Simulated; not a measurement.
Start of a relaxation of antifluorite Mg2Si (1 1 1) on zinc-blende GaSb (1 1 1) (film strained to the substrate, started from cuts of the bulks and a machine-learned relaxation; slabs Ga4Sb4 and Mg6Si3, which can lie off the formulas), prepared with a machine-learned potential:

```xyz
17
Lattice="4.3930 0.0000 -0.0384 2.1965 3.8044 0.0634 -0.2168 -0.7112 25.3603" Properties=species:S:1:pos:R:3 pbc="T T T"
Ga     4.1045     3.0253     3.6314
Ga     4.0914     0.2864     7.1716
Ga     1.7466     1.5007    10.7523
Ga     5.9876     4.0004    13.5559
Sb     4.0895     3.3230     0.8354
Sb     4.1101     0.4629     4.4967
Sb     1.8986     1.5361     8.1163
Sb     3.9423     2.7553    11.7750
Mg     3.7752     2.7297    14.9157
Mg     1.5782     1.4294    16.9233
Mg     3.7666     0.2038    18.7575
Mg     3.7822     2.7196    20.6814
Mg     1.6337     1.4120    22.5881
Mg     3.8595     0.1017    24.8205
Si     3.7767     0.1767    16.0219
Si     1.5748     1.4666    19.7369
Si     3.8407     2.6584    23.4060
```

Level of theory: PBE (plane waves to 420 eV, PAW). Scalar-relativistic, without spin–orbit coupling; the runs are not spin-polarised. Its k-point mesh 6×6×1, Fermi–Dirac width 0.05 eV.

Held fixed: cell quantities a, b, gamma; free forces relaxed under 0.04 eV/Å.

Q: What does it relax into, and how much energy is released?

A: The energy falls by 0.339 eV, and the end has space group P1.

```xyz
17
Lattice="4.3931 -0.0007 0.0053 2.1964 3.8047 0.0494 0.0313 -0.9403 24.8810" Properties=species:S:1:pos:R:3 pbc="T T T"
Ga     4.0725     2.4888     3.2253
Ga     4.0555     0.1938     6.8369
Ga     1.8515     1.4036    10.4784
Ga     6.2426     3.9053    13.1227
Sb     3.9777     4.0593     1.0430
Sb     4.0682    -0.0233     4.1441
Sb     1.8576     1.4509     7.7532
Sb     4.0467     2.6535    11.6924
Mg     4.0447     2.6104    14.7901
Mg     1.8456     1.3164    16.7253
Mg     4.0391     0.0192    18.5646
Mg     4.0365     2.5360    20.4563
Mg     1.8269     1.2131    22.3084
Mg     4.0144     0.0139    24.2897
Si     4.0436     0.0612    15.7526
Si     1.8418     1.2766    19.5185
Si     4.0213     2.4556    23.2351
```
